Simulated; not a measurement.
Pressure series in Cr3GeN

Start from Cr$_{3}$GeN (space group P-42_1m, No. 113; a = 5.236 Å, c = 3.941 Å; ferrimagnetic).

Cell and atoms are relaxed at each pressure.

Computed with PBEsol, PAW, 420 eV (without spin-orbit coupling).

Notes on the quantities. enthalpy: H = E + PV relative to the base's energy.

```tsv
change	lattice parameter a	largest site moment	enthalpy	magnetic state
base	5.236 Å	0.36 μB	–	ferrimagnetic
pressure 0.3 GPa	5.233 Å	0.35 μB	+0.02 eV/atom	ferrimagnetic
pressure 0.7 GPa	5.230 Å	0.33 μB	+0.05 eV/atom	ferrimagnetic
pressure 1.5 GPa	5.224 Å	0.30 μB	+0.10 eV/atom	weakly magnetic (sensitive to the mesh)
pressure 3 GPa	5.213 Å	0.24 μB	+0.20 eV/atom	weakly magnetic (sensitive to the mesh)
pressure 5 GPa	___	0.17 μB	+0.33 eV/atom	weakly magnetic (sensitive to the mesh)
```

Complete the table.


- pressure 5 GPa, lattice parameter a: 5.199 Å

Other magnetic orders, which the real material may have, were not ruled out. Load acts through the strain it causes; cell and atoms are relaxed under it. Whether these cells are dynamically stable was not tested. No other phases were tried under pressure. Starting moments died away, wholly or in part, for the base; another magnetic solution may exist.
